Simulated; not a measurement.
## Carrier doping in KNbO3

Take KNbO$_{3}$ in the cubic perovskite structure (space group Pm-3m, No. 221; a = 3.9865 Å) as the base.

Carriers are added at fixed cell with a uniform background; the Fermi–Dirac width is that of 300 K.

All numbers come from Kohn–Sham DFT with the PBEsol functional, run with PAW and 420 eV plane waves, without spin-orbit coupling.

Notes on the quantities. Fermi level from band edge: Fermi level relative to the doped band's edge (positive inside the band; to 0.05 eV).

| hole density (10^21 cm⁻³) | Fermi level from band edge (eV) |
|---|---|
| 3 | 0.10 |
| 5 | ? |
| 7 | 0.20 |
| 20 | 0.45 |

Q: Fit E_F = C n^s, fitted as a line in log–log form (a parabolic band gives s = 2/3) to the rows shown and predict the withheld row.

A: Least squares on the printed values gives C = 0.04 eV, s = 0.79 (largest residual 0.00 eV); this predicts 0.15 eV, and the run gives 0.15 eV, in agreement.

Carriers are added with a uniform compensating background; total energy and stress of such cells depend on the potential's zero and are not compared; many-body gap narrowing is missing at this level. Stability against distortions was not tested. Many cubic perovskites are stable only at high temperature; tilts and polar distortions were not tested. This is not the structure that KNbO3 has at room temperature and ambient pressure.
